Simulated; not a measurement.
Starting structure for CO2 on monolayer 1H MoS2, one in a 3x3 cell, started at the site 'hollow S-S-S'.

Host crystal: monolayer 1H MoS2, with a band gap (PBE, scalar-relativistic without spin-orbit coupling).

```
CELL_PARAMETERS angstrom
      9.55396     0.00000     0.00000
     -4.77698     8.27397     0.00000
      0.00000     0.00000    22.50000
ATOMIC_POSITIONS crystal
  Mo 0.11111 0.22222 0.50000
  Mo 0.11111 0.55556 0.50000
  Mo 0.11111 0.88889 0.50000
  Mo 0.44444 0.22222 0.50000
  Mo 0.44444 0.55556 0.50000
  Mo 0.44444 0.88889 0.50000
  Mo 0.77778 0.22222 0.50000
  Mo 0.77778 0.55556 0.50000
  Mo 0.77778 0.88889 0.50000
  S  0.22222 0.11111 0.56945
  S  0.22222 0.44444 0.56945
  S  0.22222 0.77778 0.56945
  S  0.55556 0.11111 0.56945
  S  0.55556 0.44444 0.56945
  S  0.55556 0.77778 0.56945
  S  0.88889 0.11111 0.56945
  S  0.88889 0.44444 0.56945
  S  0.88889 0.77778 0.56945
  S  0.22222 0.11111 0.43055
  S  0.22222 0.44444 0.43055
  S  0.22222 0.77778 0.43055
  S  0.55556 0.11111 0.43055
  S  0.55556 0.44444 0.43055
  S  0.55556 0.77778 0.43055
  S  0.88889 0.11111 0.43055
  S  0.88889 0.44444 0.43055
  S  0.88889 0.77778 0.43055
  C  0.00000 0.00000 0.66279
  O  0.12246 0.00000 0.66279
  O  0.87754 0.00000 0.66279
```

Calculation: PBE with D3(BJ) dispersion (plane waves to 420 eV, PAW).

Model: 30-atom slab, 2x2x1 mesh, Fermi-Dirac 0.01 eV, dipole correction, 1 atoms held, the rest relaxed; no symmetry held; no spin, no spin-orbit, no U. Held atoms (counted from 1): 5.

**Question.** Which atoms move most when this structure relaxes, how far, and what energy is gained?

**Answer.** the energy falls by 1.59 eV. At the end no host atom lies within bonding distance. In D3-corrected PBE it is, or lies within 0.03 eV of, the lowest of the starts that converged. Moves over a fifth of the largest (Å, atoms counted from 1):

```csv
atom,Δx,Δy,Δz
O29,0.00,-0.79,1.04
C28,0.00,-0.79,1.04
O30,0.00,-0.79,1.04
```

Path of the relaxation:

| step | E − E_final (eV) | largest force component (eV/Å) |
|---|---|---|
| 1 | 1.589 | 2.144 |
| 3 | 0.316 | 0.412 |
| 4 | 0.141 | 0.219 |
| 6 | 0.016 | 0.041 |
| 7 | 0.006 | 0.104 |
| 9 | 0.001 | 0.090 |
| 11 | 0.001 | 0.019 |
| 13 | 0.000 | 0.021 |
